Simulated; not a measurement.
# Barrier to a local rearrangement: interstitial N in 3C silicon carbide, charge state -1

System: interstitial N in 3C silicon carbide (charge state -1). The numbers are results of PBE, PAW (plane waves to 420 eV), not measurements.

Cell of 64 host sites held at the relaxed PBE lattice; a 2×2×2 k-point mesh shifted by half a step; Fermi-Dirac width 0.01 eV, spin-restricted; finite-size errors left in. No zero-point or tunnelling terms. The charge state is imposed; whether it is stable for some Fermi level was not computed. Sites that were not tried may lie lower.

Barriers: single points on a 3×3×3 k-point mesh shifted by half a step at the bands' geometries.

```tsv
Route	Start site over the lowest site run (eV)	Hop (Å)	Forward barrier (eV)	Backward barrier (eV)	Neighbours at the start	Neighbours at the saddle	Saddle order	Forward, on the band's own sampling (eV)
N moves alone to another site (a rearrangement that moves the defect's centre by under 1 Å)	0.00	0.75	0.09	0.09	C at 1.42; Si at 1.63, Si at 1.81 Å	C at 1.43; Si at 1.64, 2 Si at 2.09 Å	not checked, on a symmetry element	0.09
```

Paths come from nudged elastic bands with a climbing image.  A band can be held on a symmetry element, so unchecked saddle points there may be too high. The one hop listed is a local rearrangement, in which N stays bonded to a carbon atom; the barrier to long-range migration was not computed and may be much higher.
